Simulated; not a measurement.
# Effect of strain tensor (xx, yy, zz, yz, xz, xy) = (+1.95, +0.48, −1.52, +0.76, +0.43, +0.46) % on BaTiO3

Take BaTiO3 (space group P4mm, No. 99; a = 3.985 Å, c = 4.204 Å) as the base. Axes: x, y, z lie along a, b, c of the conventional cell.

The change: the symmetric strain tensor [0.0195 0.0046 0.0043; 0.0046 0.0048 0.0076; 0.0043 0.0076 -0.0152]; the atoms relax in the strained cell.

Level of theory: PBE, PAW, cutoff 420 eV, no spin-orbit coupling, earlier PAW set. Settings: 8×8×8 k-points, 0.05 eV Fermi–Dirac smearing.

- Volume per atom = 13.47 Å³ (base 13.35 Å³)
- Space group = P1 (No. 1) (base P4mm (No. 99))
- Shortest interatomic distance = 3.475 bohr (base 3.423 bohr)
- Energy relative to the base (free energy F) = -1.7 meV/atom
- Band gap = 2.49 eV (base 1.85 eV)
- Gap character = indirect, R → Γ
- Smallest direct gap = 3.06 eV (base 2.39 eV)
- Largest internal atomic displacement = 0.120 Å
- Stress (xx, yy, zz, yz, xz, xy; compression positive) = (-0.29, 0.07, -0.57, -0.98, -0.04, -0.54) GPa

No phonon test of stability was made. The final runs are not spin-polarised. Under strain tensor (xx, yy, zz, yz, xz, xy) = (+1.95, +0.48, −1.52, +0.76, +0.43, +0.46) % the cell ends below the base's energy or with stress of the wrong sign: the atoms slid into a distortion or the cell is elastically unstable, so the base is not a stable minimum at this level. k-point labels follow each cell's own Brillouin zone.
